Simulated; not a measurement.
## A computed series for ZnInGaO4: carrier doping

The parent structure is an ordered model of ZnInGaO₄ (space group R3m, No. 160; a = 3.356 Å, c = 26.111 Å (hexagonal axes)); in the real compound Ga and Zn share their sites at random.

Carriers are added at fixed cell with a uniform background; the Fermi–Dirac width is that of 300 K.

Method: PBE, not spin-polarised, no spin-orbit coupling.

Notes on the quantities. Fermi level from band edge: Fermi level relative to the doped band's edge (positive inside the band; to 0.05 eV).

```csv
variant,gap between the host's bands,Fermi level from band edge,largest internal atomic displacement
undoped,1.11 eV,–,–
electrons 2.0×10^21 cm⁻³,1.08 eV,+1.65 eV,–
electrons 1.0×10^22 cm⁻³,0.95 eV,+3.25 eV,0.043 Å
holes 2.0×10^21 cm⁻³,1.31 eV,+0.05 eV,0.032 Å
holes 1.0×10^22 cm⁻³,1.61 eV,+0.10 eV,0.128 Å
holes 2.0×10^22 cm⁻³,1.92 eV,+0.15 eV,0.245 Å
```

Carriers are added with a uniform compensating background; total energy and stress of such cells depend on the potential's zero and are not compared; many-body gap narrowing is missing at this level. Stability against distortions was not tested, nor was that against magnetism, which holes in flat oxygen bands can bring about.
